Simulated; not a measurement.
## Al2O3 under a change: Al on a O site (antisite), symmetric start

Take a 20-atom supercell of Al2O3 in the corundum structure (space group R-3c, No. 167; a = 4.759 Å, c = 12.995 Å (hexagonal axes)) at its relaxed geometry as the base.

Modification: a neutral Al on a O site (antisite), symmetric start, atoms relaxed at fixed cell.

Calculations: r2SCAN/PAW, scalar-relativistic without spin-orbit coupling. Γ-centred 5×4×5 mesh, Fermi–Dirac width 0.01 eV.

The gap of the supercell falls by 6.93 eV to 0.21 eV and the total moment of the cell comes out as 1.0 μB. The energy gained by relaxation is 6.56 eV and the shift of the substituted atom off its lattice site amounts to 0.53 Å.

Other magnetic orders, which the real material may have, were not ruled out. In so small a cell the defect repeats every few ångströms: this is an ordered compound, not a dilute defect. The defect started on the symmetric site and kept its symmetry, so it may sit on a saddle. The defect cell is spin-polarised and ends with 1.0 μB.
